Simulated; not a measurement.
Here is the system:

Host crystal: anatase TiO2, with a band gap (PBE, scalar-relativistic without spin-orbit coupling).

End structure of H2O on the 1x1 (101) surface of anatase TiO2 (cut with top plane O), one in a 2x1 cell, started at the site 'top O':

```yaml
crystal:
  lattice:
    - [7.59752, 0.00000, 0.00000]
    - [1.89938, 5.20899, 0.00000]
    - [0.00000, 0.00000, 28.50000]
  atoms:
    - { symbol: O, position: [0.14089, 0.43645, 0.33526] }
    - { symbol: O, position: [0.64089, 0.43645, 0.33526] }
    - { symbol: Ti, position: [0.06428, 0.74287, 0.36727] }
    - { symbol: Ti, position: [0.56428, 0.74287, 0.36727] }
    - { symbol: O, position: [0.28898, 0.84409, 0.35911] }
    - { symbol: O, position: [0.78898, 0.84409, 0.35911] }
    - { symbol: O, position: [0.46828, 0.12690, 0.38395] }
    - { symbol: O, position: [0.96828, 0.12690, 0.38395] }
    - { symbol: Ti, position: [0.19890, 0.20438, 0.38398] }
    - { symbol: Ti, position: [0.69890, 0.20438, 0.38398] }
    - { symbol: O, position: [0.11103, 0.55589, 0.41952] }
    - { symbol: O, position: [0.61103, 0.55589, 0.41952] }
    - { symbol: O, position: [0.21927, 0.12291, 0.45736] }
    - { symbol: O, position: [0.71927, 0.12291, 0.45736] }
    - { symbol: Ti, position: [0.13599, 0.45717, 0.48882] }
    - { symbol: Ti, position: [0.63453, 0.46080, 0.48923] }
    - { symbol: O, position: [0.36536, 0.53797, 0.49111] }
    - { symbol: O, position: [0.86488, 0.54104, 0.49001] }
    - { symbol: O, position: [0.04307, 0.82992, 0.50795] }
    - { symbol: O, position: [0.54191, 0.83006, 0.50850] }
    - { symbol: Ti, position: [0.27236, 0.90713, 0.51090] }
    - { symbol: Ti, position: [0.77412, 0.90708, 0.50921] }
    - { symbol: O, position: [0.18471, 0.24831, 0.54175] }
    - { symbol: O, position: [0.69096, 0.24953, 0.54164] }
    - { symbol: O, position: [0.29352, 0.81817, 0.58096] }
    - { symbol: O, position: [0.79694, 0.81872, 0.57835] }
    - { symbol: Ti, position: [0.20774, 0.17329, 0.61257] }
    - { symbol: Ti, position: [0.70424, 0.17849, 0.61235] }
    - { symbol: O, position: [0.43548, 0.25716, 0.61116] }
    - { symbol: O, position: [0.93750, 0.25199, 0.61409] }
    - { symbol: O, position: [0.11379, 0.53688, 0.63926] }
    - { symbol: O, position: [0.61887, 0.53272, 0.63908] }
    - { symbol: Ti, position: [0.34033, 0.63540, 0.63594] }
    - { symbol: Ti, position: [0.84152, 0.63661, 0.63086] }
    - { symbol: O, position: [0.26973, 0.95534, 0.66422] }
    - { symbol: O, position: [0.75643, 0.94765, 0.66236] }
    - { symbol: O, position: [0.39473, 0.41340, 0.70715] }
    - { symbol: H, position: [0.52721, 0.30759, 0.70808] }
    - { symbol: H, position: [0.33110, 0.28710, 0.70559] }
```

Set-up: 39 atoms, 9.4 Å thick at the start under the adsorbate (thin: gaps and levels are the slab's own); mesh 3x4x1; 0.01 eV smearing; dipole correction on; 14 atoms held, the rest relaxed; no symmetry held; no spin, no spin-orbit, no U. At the end it is bonded to Ti. In D3-corrected PBE it is, or lies within 0.03 eV of, the lowest of the starts that converged.

A negative adsorption energy means that the adsorbate is more stable on the surface than in its reference.

Question: What change of the step from the bottom to the top vacuum level, against the clean slab does the program with PBE with D3(BJ) dispersion give?

Answer: -0.53 eV

Question: Predict the adsorption energy against H2O(g) from PBE with D3(BJ) dispersion.

Answer: -0.81 eV

Question: What gap of the slab on its k-mesh does PBE with D3(BJ) dispersion give?

Answer: 2.49 eV

Question: What is the computed highest filled level below the top vacuum level (PBE with D3(BJ) dispersion)?

Answer: 6.93 eV
